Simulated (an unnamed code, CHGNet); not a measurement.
# Segregation of Ga: Al (fcc), Σ9 (114) [1-10] symmetric tilt

One Ga atom replaces one Al atom in a bicrystal of 34 atoms (one solute to 35 Å² of one boundary, a high coverage); atoms relaxed, cell held. Energies count from the site farthest from both boundaries, which lies only 3.9 Å away; negative means that the solute is drawn to the site. The cell is neutral. 

Levels: PBE (unnamed code, plane waves, PAW) and the machine-learned potential CHGNet 0.3.0. Scalar-relativistic, no spin-orbit coupling.

```json
[
 {"distance (Å)": "0.00", "PBE (eV)": "-0.19", "CHGNet (eV)": "0.04"},
 {"distance (Å)": "0.00", "PBE (eV)": "-0.05", "CHGNet (eV)": "0.03"},
 {"distance (Å)": "1.35", "PBE (eV)": "-0.07", "CHGNet (eV)": "0.00"},
 {"distance (Å)": "1.38", "PBE (eV)": "-0.15", "CHGNet (eV)": "-0.01"},
 {"distance (Å)": "3.90", "PBE (eV)": "0.00", "CHGNet (eV)": "0.00"}
]
```
